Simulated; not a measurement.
A periodic model of amorphous Mo₁₆Si₃₂: The frame is taken from the quench, at a set temperature of 300 K (mean kinetic temperature of the stretch 330 K), run with the CHGNet potential and a short-range wall. The volume is set by the preparation, not predicted. It is a model cell: composition and starting density were chosen by hand, and all elements were melted together. Levels lie close to the Fermi energy in this frame, and no moments were tried. The stretch lasted under a few ps.

```
CELL_PARAMETERS angstrom
      8.95609     0.00000     0.00000
      0.00000     8.95609     0.00000
      0.00000     0.00000     8.95609
ATOMIC_POSITIONS crystal
  Mo 0.96426 0.58033 0.63227
  Mo 0.24477 0.41939 0.49094
  Mo 0.05293 0.23697 0.97986
  Mo 0.45586 0.74479 0.75423
  Mo 0.47358 0.10788 0.44156
  Mo 0.01901 0.88173 0.56653
  Mo 0.95857 0.22237 0.51336
  Mo 0.83300 0.06914 0.80180
  Mo 0.20171 0.15751 0.24805
  Mo 0.36673 0.00684 0.93420
  Mo 0.72485 0.58208 0.88954
  Mo 0.58153 0.28038 0.87513
  Mo 0.64057 0.88794 0.22827
  Mo 0.21804 0.51297 0.14980
  Mo 0.07539 0.91830 0.04165
  Mo 0.72232 0.25978 0.27561
  Si 0.36936 0.20823 0.71306
  Si 0.80331 0.34630 0.02096
  Si 0.98227 0.99196 0.30822
  Si 0.88926 0.80460 0.84319
  Si 0.66979 0.61669 0.61987
  Si 0.76078 0.04099 0.48864
  Si 0.82329 0.45929 0.43663
  Si 0.79607 0.35087 0.70844
  Si 0.43035 0.67033 0.26151
  Si 0.20076 0.08263 0.52155
  Si 0.26871 0.71835 0.53414
  Si 0.97551 0.68044 0.13663
  Si 0.63390 0.89303 0.94034
  Si 0.32402 0.28965 0.01431
  Si 0.39830 0.47218 0.71124
  Si 0.07196 0.62842 0.38367
  Si 0.53681 0.83361 0.48412
  Si 0.11131 0.35280 0.72014
  Si 0.82215 0.05664 0.08928
  Si 0.30510 0.73937 0.99360
  Si 0.45495 0.53516 0.98173
  Si 0.68336 0.57517 0.17646
  Si 0.56192 0.36320 0.52533
  Si 0.01210 0.36463 0.25246
  Si 0.52947 0.13769 0.12958
  Si 0.15143 0.74222 0.76888
  Si 0.35323 0.92385 0.20670
  Si 0.02694 0.52484 0.91153
  Si 0.11989 0.04463 0.77594
  Si 0.58676 0.00821 0.70186
  Si 0.43480 0.34932 0.27392
  Si 0.81246 0.74598 0.40931
```

Method: PBE, scalar-relativistic without spin-orbit coupling (plane waves to 420 eV, PAW). Sampling: one k-point at (1/4, 1/4, 1/4); Fermi-Dirac width 0.1 eV; no spin polarisation. One k-point is coarse where levels lie close to the Fermi energy, as here: forces can move by some tenths of an eV/Å on a denser mesh.

Task: What static pressure (without the ions' kinetic part) does the frame have on this sampling and cutoff?

Result: -0.62 GPa

Task: What forces act on the atoms?

Result: 
```
atom     Fx     Fy     Fz
----  -----  -----  -----
Mo1   -0.69  -0.61   1.17
Mo2    0.50  -1.17  -0.99
Mo3    1.11   0.24   0.30
Mo4    0.03  -0.23   0.83
Mo5   -0.53   0.10  -0.55
Mo6   -1.36   0.24  -0.03
Mo7    1.14   0.94  -0.86
Mo8    1.55   0.47   0.68
Mo9    1.52   1.12  -0.45
Mo10  -0.01   1.46   0.42
Mo11   0.56   0.66   0.93
Mo12  -1.96  -0.52  -0.73
Mo13  -0.37  -0.02   0.58
Mo14  -0.06  -0.10  -0.17
Mo15   0.10   0.80  -0.49
Mo16  -0.48   1.54   0.10
Si17   0.39  -1.93  -1.17
Si18   0.49  -0.11  -0.13
Si19   0.30  -0.24  -0.16
Si20  -0.04   0.00  -0.36
Si21  -0.59   0.07  -0.22
Si22  -0.50  -0.15   0.09
Si23  -0.85  -0.49  -1.00
Si24  -0.19  -0.16   0.72
Si25   0.16   0.33   0.96
Si26   1.29  -0.36  -0.97
Si27   1.23  -0.02  -0.49
Si28  -0.67   0.40  -0.16
Si29   0.85  -0.89  -0.12
Si30   0.34  -0.01  -0.53
Si31   0.32   1.20   0.11
Si32   0.53   0.15  -0.73
Si33  -1.12  -0.70   0.76
Si34  -0.39  -0.85   0.53
Si35   0.25   0.00  -0.78
Si36  -1.34   1.04   0.04
Si37   1.24  -1.19  -0.88
Si38   0.19  -0.09   0.29
Si39  -0.02  -0.29  -0.11
Si40  -0.60  -1.29   0.32
Si41  -0.65  -0.98  -0.54
Si42   0.83   0.80   1.23
Si43  -0.25   0.18   0.58
Si44  -0.48  -0.95   0.71
Si45   0.00  -0.15   0.71
Si46  -1.71   0.79  -0.06
Si47  -0.16   0.42   0.61
Si48   0.12   0.55   0.03
```
(forces in eV/Å)
